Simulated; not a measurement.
Base system: MgSe in the rock salt structure (space group Fm-3m, No. 225; a = 5.4496 Å). Axes: x, y, z lie along the cube axes.

Level of theory: DFT with PBEsol, PAW potentials and a 420 eV plane-wave cutoff, without spin-orbit coupling.

Base values:

The valley order comes out as X along ⟨100⟩ 1.78 eV; Γ 2.50 eV.

Now apply this change: compressive biaxial strain of 0.83 % in the plane normal to [111], as in epitaxy on a mismatched substrate; the out-of-plane cell vector and the atoms relax.

Task: Predict the new valley order and out-of-plane strain.

Result: The valley order (the lowest conduction-band minima on the path, energy above the VBM, named in the base's zone) goes from X along ⟨100⟩ 1.78 eV; Γ 2.50 eV to X along ⟨100⟩ 1.75 eV; Γ 2.54 eV (the three X valleys stay equivalent by symmetry under this strain); the out-of-plane strain amounts to +0.49 %.

The levels and masses belong to the bands next to the band gap. Stability against distortions was not tested.
